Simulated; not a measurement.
Start of a relaxation of WS2 on PtSe2 (PtSe2 octahedral (1T); WS2 trigonal-prismatic (1H); layers strained to one cell):

```yaml
crystal:
  lattice:
    - [11.12020, 0.00000, 0.00000]
    - [-5.56010, 9.63038, 0.00000]
    - [0.00000, 0.00000, 26.96000]
  atoms:
    - { symbol: Se, position: [0.22222, 0.11111, 0.33383] }
    - { symbol: Se, position: [0.22222, 0.44444, 0.33383] }
    - { symbol: Se, position: [0.22222, 0.77778, 0.33383] }
    - { symbol: Se, position: [0.55556, 0.11111, 0.33383] }
    - { symbol: Se, position: [0.55556, 0.44444, 0.33383] }
    - { symbol: Se, position: [0.55556, 0.77778, 0.33383] }
    - { symbol: Se, position: [0.88889, 0.11111, 0.33383] }
    - { symbol: Se, position: [0.88889, 0.44444, 0.33383] }
    - { symbol: Se, position: [0.88889, 0.77778, 0.33383] }
    - { symbol: Pt, position: [0.00000, 0.00000, 0.38242] }
    - { symbol: Pt, position: [0.00000, 0.33333, 0.38242] }
    - { symbol: Pt, position: [0.00000, 0.66667, 0.38242] }
    - { symbol: Pt, position: [0.33333, 0.00000, 0.38242] }
    - { symbol: Pt, position: [0.33333, 0.33333, 0.38242] }
    - { symbol: Pt, position: [0.33333, 0.66667, 0.38242] }
    - { symbol: Pt, position: [0.66667, 0.00000, 0.38242] }
    - { symbol: Pt, position: [0.66667, 0.33333, 0.38242] }
    - { symbol: Pt, position: [0.66667, 0.66667, 0.38242] }
    - { symbol: Se, position: [0.11111, 0.22222, 0.43101] }
    - { symbol: Se, position: [0.11111, 0.55556, 0.43101] }
    - { symbol: Se, position: [0.11111, 0.88889, 0.43101] }
    - { symbol: Se, position: [0.44444, 0.22222, 0.43101] }
    - { symbol: Se, position: [0.44444, 0.55556, 0.43101] }
    - { symbol: Se, position: [0.44444, 0.88889, 0.43101] }
    - { symbol: Se, position: [0.77778, 0.22222, 0.43101] }
    - { symbol: Se, position: [0.77778, 0.55556, 0.43101] }
    - { symbol: Se, position: [0.77778, 0.88889, 0.43101] }
    - { symbol: S, position: [0.33333, 0.50000, 0.54970] }
    - { symbol: S, position: [0.50000, 0.83333, 0.54970] }
    - { symbol: S, position: [0.33333, 0.00000, 0.54970] }
    - { symbol: S, position: [0.50000, 0.33333, 0.54970] }
    - { symbol: S, position: [0.66667, 0.66667, 0.54970] }
    - { symbol: S, position: [0.66667, 0.16667, 0.54970] }
    - { symbol: S, position: [0.83333, 0.50000, 0.54970] }
    - { symbol: S, position: [0.00000, 0.83333, 0.54970] }
    - { symbol: S, position: [0.83333, 0.00000, 0.54970] }
    - { symbol: S, position: [0.00000, 0.33333, 0.54970] }
    - { symbol: S, position: [0.16667, 0.66667, 0.54970] }
    - { symbol: S, position: [0.16667, 0.16667, 0.54970] }
    - { symbol: W, position: [0.33333, 0.66667, 0.60794] }
    - { symbol: W, position: [0.50000, 0.00000, 0.60794] }
    - { symbol: W, position: [0.33333, 0.16667, 0.60794] }
    - { symbol: W, position: [0.50000, 0.50000, 0.60794] }
    - { symbol: W, position: [0.66667, 0.83333, 0.60794] }
    - { symbol: W, position: [0.66667, 0.33333, 0.60794] }
    - { symbol: W, position: [0.83333, 0.66667, 0.60794] }
    - { symbol: W, position: [0.00000, 0.00000, 0.60794] }
    - { symbol: W, position: [0.83333, 0.16667, 0.60794] }
    - { symbol: W, position: [0.00000, 0.50000, 0.60794] }
    - { symbol: W, position: [0.16667, 0.83333, 0.60794] }
    - { symbol: W, position: [0.16667, 0.33333, 0.60794] }
    - { symbol: S, position: [0.33333, 0.50000, 0.66617] }
    - { symbol: S, position: [0.50000, 0.83333, 0.66617] }
    - { symbol: S, position: [0.33333, 0.00000, 0.66617] }
    - { symbol: S, position: [0.50000, 0.33333, 0.66617] }
    - { symbol: S, position: [0.66667, 0.66667, 0.66617] }
    - { symbol: S, position: [0.66667, 0.16667, 0.66617] }
    - { symbol: S, position: [0.83333, 0.50000, 0.66617] }
    - { symbol: S, position: [0.00000, 0.83333, 0.66617] }
    - { symbol: S, position: [0.83333, 0.00000, 0.66617] }
    - { symbol: S, position: [0.00000, 0.33333, 0.66617] }
    - { symbol: S, position: [0.16667, 0.66667, 0.66617] }
    - { symbol: S, position: [0.16667, 0.16667, 0.66617] }
```

These are PBE+D3(BJ) (plane waves to 420 eV, PAW) values and carry that method's errors. Scalar-relativistic, without spin–orbit coupling. Its k-point mesh 3×3×1, Fermi–Dirac width 0.01 eV. A dipole correction is on.

Held fixed: the whole cell; free forces relaxed under 0.02 eV/Å.

Q: What does it relax into, and how much energy is released?

A: The energy falls by 0.081 eV, and the end has space group P3, which the start had and the run cannot lower; the largest move of an atom within the cell is 0.047 Å (Pt17).

```yaml
crystal:
  lattice:
    - [11.12020, 0.00000, 0.00000]
    - [-5.56010, 9.63038, 0.00000]
    - [0.00000, 0.00000, 26.96000]
  atoms:
    - { symbol: Se, position: [0.22091, 0.11213, 0.33430] }
    - { symbol: Se, position: [0.22455, 0.44576, 0.33430] }
    - { symbol: Se, position: [0.22121, 0.77545, 0.33430] }
    - { symbol: Se, position: [0.55788, 0.11242, 0.33430] }
    - { symbol: Se, position: [0.55454, 0.44212, 0.33430] }
    - { symbol: Se, position: [0.55424, 0.77879, 0.33430] }
    - { symbol: Se, position: [0.88787, 0.10878, 0.33430] }
    - { symbol: Se, position: [0.88758, 0.44546, 0.33430] }
    - { symbol: Se, position: [0.89122, 0.77909, 0.33430] }
    - { symbol: Pt, position: [0.00000, 0.00000, 0.38418] }
    - { symbol: Pt, position: [0.00000, 0.33333, 0.38230] }
    - { symbol: Pt, position: [0.00000, 0.66667, 0.38396] }
    - { symbol: Pt, position: [0.33333, 0.00000, 0.38230] }
    - { symbol: Pt, position: [0.33333, 0.33333, 0.38396] }
    - { symbol: Pt, position: [0.33333, 0.66667, 0.38418] }
    - { symbol: Pt, position: [0.66667, 0.00000, 0.38396] }
    - { symbol: Pt, position: [0.66667, 0.33333, 0.38418] }
    - { symbol: Pt, position: [0.66667, 0.66667, 0.38230] }
    - { symbol: Se, position: [0.10974, 0.22399, 0.43231] }
    - { symbol: Se, position: [0.10934, 0.55242, 0.43231] }
    - { symbol: Se, position: [0.11425, 0.89026, 0.43231] }
    - { symbol: Se, position: [0.44268, 0.21908, 0.43231] }
    - { symbol: Se, position: [0.44758, 0.55693, 0.43231] }
    - { symbol: Se, position: [0.44307, 0.89066, 0.43231] }
    - { symbol: Se, position: [0.78092, 0.22359, 0.43231] }
    - { symbol: Se, position: [0.77641, 0.55732, 0.43231] }
    - { symbol: Se, position: [0.77601, 0.88575, 0.43231] }
    - { symbol: S, position: [0.33191, 0.49923, 0.54959] }
    - { symbol: S, position: [0.50077, 0.83268, 0.54959] }
    - { symbol: S, position: [0.33333, 0.00000, 0.54915] }
    - { symbol: S, position: [0.50065, 0.33476, 0.54959] }
    - { symbol: S, position: [0.66667, 0.66667, 0.54915] }
    - { symbol: S, position: [0.66524, 0.16589, 0.54959] }
    - { symbol: S, position: [0.83411, 0.49935, 0.54959] }
    - { symbol: S, position: [0.99858, 0.83256, 0.54959] }
    - { symbol: S, position: [0.83398, 0.00142, 0.54959] }
    - { symbol: S, position: [0.00000, 0.33333, 0.54915] }
    - { symbol: S, position: [0.16732, 0.66809, 0.54959] }
    - { symbol: S, position: [0.16744, 0.16602, 0.54959] }
    - { symbol: W, position: [0.33333, 0.66667, 0.60722] }
    - { symbol: W, position: [0.49958, 0.99936, 0.60719] }
    - { symbol: W, position: [0.33397, 0.16688, 0.60719] }
    - { symbol: W, position: [0.49978, 0.50042, 0.60719] }
    - { symbol: W, position: [0.66730, 0.83355, 0.60719] }
    - { symbol: W, position: [0.66667, 0.33333, 0.60722] }
    - { symbol: W, position: [0.83291, 0.66603, 0.60719] }
    - { symbol: W, position: [0.00000, 0.00000, 0.60722] }
    - { symbol: W, position: [0.83312, 0.16709, 0.60719] }
    - { symbol: W, position: [0.00064, 0.50022, 0.60719] }
    - { symbol: W, position: [0.16645, 0.83375, 0.60719] }
    - { symbol: W, position: [0.16625, 0.33270, 0.60719] }
    - { symbol: S, position: [0.33274, 0.49967, 0.66502] }
    - { symbol: S, position: [0.50033, 0.83307, 0.66502] }
    - { symbol: S, position: [0.33333, 0.00000, 0.66496] }
    - { symbol: S, position: [0.50026, 0.33392, 0.66502] }
    - { symbol: S, position: [0.66667, 0.66667, 0.66496] }
    - { symbol: S, position: [0.66608, 0.16634, 0.66502] }
    - { symbol: S, position: [0.83366, 0.49974, 0.66502] }
    - { symbol: S, position: [0.99941, 0.83300, 0.66502] }
    - { symbol: S, position: [0.83360, 0.00059, 0.66502] }
    - { symbol: S, position: [0.00000, 0.33333, 0.66496] }
    - { symbol: S, position: [0.16693, 0.66726, 0.66502] }
    - { symbol: S, position: [0.16700, 0.16640, 0.66502] }
```
